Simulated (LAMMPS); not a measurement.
MD of ZrO2 (fluorite) with 8 % of Zr sites Gd at zero pressure over temperature, 758 atoms (Gd20Zr236O502, with O vacancies that balance the charge of Gd and let O hop); each row names its start.

Computed with classical MD, Buckingham potential of Lewis and Catlow, J. Phys. C 18, 1149 (1985), first set, used with rigid ions (no shells), PPPM sums, short-range terms cut at 10 Å, modified for these runs by an r^-4 repulsive force inside the short-range force's maximum; code LAMMPS.

```
T (K), start                                                          state                    volume                   enthalpy  first peak of g(r), O-Zr  coordination number of O by Zr                         D(O)
-------------  ------------------------------------------------------------  ------------------------  -------------------------  ------------------------  ------------------------------  ---------------------------
1200, crystal        cations in place, slow or partial motion within 100 ps    11.621 ± 0.002 Å³/atom  -35.9378 ± 0.0009 eV/atom        2.17 Å, height 6.4        3.69 (counted to 3.34 Å)                            -
1500, crystal           crystal in place, with slow hops of O within 100 ps    11.693 ± 0.001 Å³/atom  -35.8574 ± 0.0008 eV/atom        2.17 Å, height 5.8        3.69 (counted to 3.38 Å)                            -
2000, crystal  superionic: O diffuses in a host lattice that stays in place  11.8230 ± 0.0009 Å³/atom  -35.7230 ± 0.0008 eV/atom        2.14 Å, height 5.3        3.69 (counted to 3.34 Å)    (1.1 ± 0.2) × 10^-6 cm²/s
2500, crystal  superionic: O diffuses in a host lattice that stays in place    11.960 ± 0.002 Å³/atom    -35.579 ± 0.001 eV/atom        2.14 Å, height 4.8        3.69 (counted to 3.34 Å)  (1.89 ± 0.09) × 10^-6 cm²/s
```

Caution: the potential ionic pair potential lewis1985a is fitted to static crystal properties with a polarisable anion, which is rigid here.

Caution: the random arrangement on this lattice is imposed, and need not be a phase that exists in equilibrium.

Caution (rows 2000, crystal; 2500, crystal): a run this short can hold a crystal over, or a liquid under, the potential's own melting point, which these runs don't give.

States go by the mean squared displacement: a species diffuses where it passes 1.5 Å², still rises and gives D over 1e-6 cm²/s; a crystal has left its structure where atoms lie 0.35 Å off their sites on average or a cubic box changes its shape by 3 %, or the axial ratios of another lie 8 % off the starting cell's, which the potential's own relaxation can also do.

Errors of D are the spread over four groups of atoms in one short run; a floor of about 5 %, a picked value, is safer.

The ± values are statistical; the model's systematic error is not in them.
